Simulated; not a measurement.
# 1T (CdI2-type) Ta₂C

All values below come from PBE-D4 (PAW).

Numerical settings: plane-wave cutoff 500 eV, scalar-relativistic PAW data made under PBE.

Cell: relaxed at this level.

For 1T (CdI2-type) Ta₂C, the equilibrium volume per atom comes out as 13.79 Å³/atom. The lattice constant a is 3.109 Å and the c axis length is 4.940 Å.

Spin–orbit coupling is not included.

Static lattice: no zero-point or thermal effects.
